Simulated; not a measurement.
Take BaTiO3 in the cubic perovskite structure (space group Pm-3m, No. 221; a = 4.019 Å) as the base.

(Cell as relaxed with PBE.)

Levels (PAW, earlier PAW set): PBE (420 eV, no SOC); PBEsol (420 eV, without spin-orbit coupling).

Each level relaxes its own structure.

```
quantity                         PBE  PBEsol
-------------------  ---------------  ------
volume per atom             12.99 Å³       ?
lattice parameter a       7.596 bohr       ?
band gap                     1.79 eV       ?
gap character        indirect, R → Γ       ?
```

Q: Predict the PBEsol column.

A: 
- volume per atom, PBEsol: 12.52 Å³
- lattice parameter a, PBEsol: 7.503 bohr
- band gap, PBEsol: 1.82 eV
- gap character, PBEsol: indirect, R → Γ

PBE's volume per atom lies 0.47 Å³ above PBEsol's (3.8 %); PBE's lattice parameter a lies 0.093 bohr above PBEsol's (1.2 %); PBE's band gap lies 0.03 eV below PBEsol's; the two agree on the gap character. Neither level is exact; PBEsol is the comparison here, not a measurement.

No phonon test of stability was made. All final runs are without spin polarisation. Many cubic perovskites are stable only at high temperature; tilts and polar distortions were not tested. This is not the structure that BaTiO3 has at room temperature and ambient pressure.
